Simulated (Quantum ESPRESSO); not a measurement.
Output of a Quantum ESPRESSO run (abridged):

```
     Message from routine setup:
     using ibrav=0 with symmetry is DISCOURAGED, use correct ibrav instead
     G-vector sticks info
     --------------------
     sticks:   dense  smooth     PW     G-vecs:    dense   smooth      PW
     Sum         973     777    241                22983    16375    2721

     bravais-lattice index     =            0
     lattice parameter (alat)  =       7.8300  a.u.
     unit-cell volume          =     480.0530 (a.u.)^3
     number of atoms/cell      =            5
     number of atomic types    =            3
     number of electrons       =        42.00
     number of Kohn-Sham states=           25
     kinetic-energy cutoff     =      40.0000  Ry
     charge density cutoff     =     200.0000  Ry
     scf convergence threshold =      1.0E-10
     mixing beta               =       0.7000
     number of iterations used =            8  plain     mixing
     Exchange-correlation= SLA  PW   PBE  PBE
                           (   1   4   3   4   0   0   0)

     crystal axes: (cart. coord. in units of alat)
               a(1) = (   1.000000   0.000000   0.000000 )
               a(2) = (   0.000000   1.000000   0.000000 )
               a(3) = (   0.000000   0.000000   1.000000 )

     reciprocal axes: (cart. coord. in units 2 pi/alat)
               b(1) = (  1.000000  0.000000  0.000000 )
               b(2) = (  0.000000  1.000000  0.000000 )
               b(3) = (  0.000000  0.000000  1.000000 )

     ./ba_pbe_v1.uspp.F.UPF
     Pseudo is Ultrasoft + core correction, Zval = 10.0
     Using radial grid of  907 points,  7 beta functions with:
     Q(r) pseudized with  6 coefficients,  rinner =    1.700   1.700   1.700
                                                       1.700   1.700   1.700
                                                       1.700

     ./sn_pbe_v1.4.uspp.F.UPF
     Pseudo is Ultrasoft + core correction, Zval = 14.0
     Using radial grid of  891 points,  6 beta functions with:
     Q(r) pseudized with  8 coefficients,  rinner =    1.350   1.350   1.350
                                                       1.350   1.350

     ./o_pbe_v1.2.uspp.F.UPF
     Pseudo is Ultrasoft + core correction, Zval =  6.0
     Using radial grid of  737 points,  5 beta functions with:
     Q(r) pseudized with  8 coefficients,  rinner =    0.900   0.900   0.900
                                                       0.900   0.900

     atomic species   valence    mass     pseudopotential
     Ba               10.00   137.32700     Ba( 1.00)
     Sn               14.00   118.71000     Sn( 1.00)
     O                 6.00    15.99900     O ( 1.00)

     48 Sym. Ops., with inversion, found

   Cartesian axes

     site n.     atom                  positions (alat units)
         1        Ba     tau(   1) = (   0.5000000   0.5000000   0.5000000  )
         2        Sn     tau(   2) = (   0.0000000   0.0000000   0.0000000  )
         3        O      tau(   3) = (   0.0000000   0.5000000   0.0000000  )
         4        O      tau(   4) = (   0.5000000   0.0000000   0.0000000  )
         5        O      tau(   5) = (   0.0000000   0.0000000   0.5000000  )

     number of k points=    10  Fermi-Dirac smearing, width (Ry)=  0.0037
                       cart. coord. in units 2pi/alat
        k(    1) = (   0.0833333   0.0833333   0.0833333), wk =   0.0740741
        k(    2) = (   0.0833333   0.0833333   0.2500000), wk =   0.2222222
        k(    3) = (   0.0833333   0.0833333   0.4166667), wk =   0.2222222
   [... 7 lines left out ...]

     Dense  grid:    22983 G-vectors     FFT dimensions: (  36,  36,  36)

     Smooth grid:    16375 G-vectors     FFT dimensions: (  32,  32,  32)

     Initial potential from superposition of free atoms

     starting charge      40.9850, renormalised to      42.0000

     negative rho (up, down):  9.757E-02 0.000E+00

     Self-consistent Calculation

     iteration #  1     ecut=    40.00 Ry     beta= 0.70
     Davidson diagonalization with overlap
     ethr =  1.00E-02,  avg # of iterations =  2.0

     negative rho (up, down):  9.032E-02 0.000E+00

     total energy              =    -326.22659406 Ry
     estimated scf accuracy    <       1.12192935 Ry

     iteration #  2     ecut=    40.00 Ry     beta= 0.70
     Davidson diagonalization with overlap
     ethr =  2.67E-03,  avg # of iterations =  3.1

     negative rho (up, down):  8.867E-02 0.000E+00

     total energy              =    -326.49238407 Ry
     estimated scf accuracy    <       1.41508452 Ry

     iteration #  3     ecut=    40.00 Ry     beta= 0.70
     Davidson diagonalization with overlap
     ethr =  2.67E-03,  avg # of iterations =  2.0

     negative rho (up, down):  8.797E-02 0.000E+00

     total energy              =    -326.76422113 Ry
     estimated scf accuracy    <       0.00844841 Ry

   [... 6 blocks of this kind left out ...]

     iteration # 10     ecut=    40.00 Ry     beta= 0.70
     Davidson diagonalization with overlap
     ethr =  2.56E-12,  avg # of iterations =  5.1

     negative rho (up, down):  8.785E-02 0.000E+00

     total energy              =    -326.76988268 Ry
     estimated scf accuracy    <          5.9E-10 Ry

     iteration # 11     ecut=    40.00 Ry     beta= 0.70
     Davidson diagonalization with overlap
     ethr =  1.40E-12,  avg # of iterations =  2.0

     negative rho (up, down):  8.785E-02 0.000E+00

     End of self-consistent calculation

          k = 0.0833 0.0833 0.0833 (  2043 PWs)   bands (ev):

   -14.8228 -10.5618 -10.5618  -9.8503  -9.8502  -9.8502  -7.4824  -4.8517
    -4.8517  -0.0371  -0.0371   0.0398   5.1481   5.7859   5.7859   8.8990
     8.8990   8.9757   9.1231   9.5852   9.5852  11.6373  15.3817  15.3817
    17.5290

          k = 0.0833 0.0833 0.2500 (  2044 PWs)   bands (ev):

   -14.7919 -10.5602 -10.4411  -9.8578  -9.8572  -9.8499  -7.3726  -5.4369
    -4.8367   0.0213   0.0240   0.1750   4.6872   5.7430   6.2340   8.3338
     8.5878   8.8087   9.0882   9.4322   9.4892  13.0094  16.0318  16.1745
    17.7447

   [... 8 blocks of this kind left out ...]

     the Fermi energy is    10.8497 ev

!    total energy              =    -326.76988268 Ry
     estimated scf accuracy    <          6.7E-12 Ry
     smearing contrib. (-TS)   =      -0.00000000 Ry
     internal energy E=F+TS    =    -326.76988268 Ry

     The total energy is F=E-TS. E is the sum of the following terms:
     one-electron contribution =     -82.59462149 Ry
     hartree contribution      =      73.09734740 Ry
     xc contribution           =     -93.17461756 Ry
     ewald contribution        =    -224.09799102 Ry

     convergence has been achieved in  11 iterations

     negative rho (up, down):  8.785E-02 0.000E+00

     Forces acting on atoms (cartesian axes, Ry/au):

     atom    1 type  1   force =     0.00000000    0.00000000    0.00000000
   [... zero for the other atoms too ...]

     Total force =     0.000000     Total SCF correction =     0.000000

     negative rho (up, down):  8.785E-02 0.000E+00
          total   stress  (Ry/bohr**3)                   (kbar)     P=       41.11
   0.00027948   0.00000000   0.00000000           41.11        0.00        0.00
   0.00000000   0.00027948   0.00000000            0.00       41.11        0.00
   0.00000000   0.00000000   0.00027948            0.00        0.00       41.11

   JOB DONE.
```

Problem. Write an input that gives this output.

Solution. Other spellings and defaults could give the same log, and not every line can be read from it. The input that was run (DFT, PBE, plane waves, GBRV 1.5 ultrasoft (PBE) pseudopotentials):

```fortran
&control
   calculation = 'scf',
   prefix = 'pwscf',
   outdir = './tmp',
   pseudo_dir = './',
   tprnfor = .true.,
   tstress = .true.,
/
&system
   ibrav = 0,
   nat = 5,
   ntyp = 3,
   ecutwfc = 40,
   ecutrho = 200,
   occupations = 'smearing',
   smearing = 'fd',
   degauss = 0.0036749,
/
&electrons
   conv_thr = 1.0d-10,
   mixing_beta = 0.7,
/
ATOMIC_SPECIES
Ba   137.3270  ba_pbe_v1.uspp.F.UPF
Sn   118.7100  sn_pbe_v1.4.uspp.F.UPF
O     15.9990  o_pbe_v1.2.uspp.F.UPF
ATOMIC_POSITIONS crystal
Ba    0.50000000    0.50000000    0.50000000
Sn    0.00000000    0.00000000    0.00000000
O     0.00000000    0.50000000    0.00000000
O     0.50000000    0.00000000    0.00000000
O     0.00000000    0.00000000    0.50000000
K_POINTS automatic
6 6 6  1 1 1
CELL_PARAMETERS angstrom
   4.14347000     0.00000000     0.00000000
   0.00000000     4.14347000     0.00000000
   0.00000000     0.00000000     4.14347000
```

The starting cell comes from a database of computed structures (which also holds hypothetical and non-ambient phases and stackings), without a prior relaxation at this level. With a pressure of about 4 GPa the cell is away from its equilibrium volume at this level.
